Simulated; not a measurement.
Sn: element substitutions

Take Sn (space group I4_1/amd, No. 141; a = 5.9470 Å, c = 3.2123 Å) as the base.

Each row replaces one element on all its sites; cell and atoms are relaxed.

The values are results of PBE/PAW, no SOC, not measurements.

Candidates:
(a) Sn → Si
(b) Sn → Pb
(c) Sn → Mo

Base values:

* **Lattice parameter a**: 5.947 Å

Problem. Order them by lattice parameter a, highest first.

Solution. (b) Sn → Pb (6.288 Å), (c) Sn → Mo (5.059 Å), (a) Sn → Si (4.810 Å)

No phonon test of stability was made. As relaxed here, Pb and Mo are hypothetical phases, not in the database extracts checked. For Si in this form, whether it has been made was not checked. All final runs are without spin polarisation. This is not the structure that Si has at room temperature and ambient pressure.
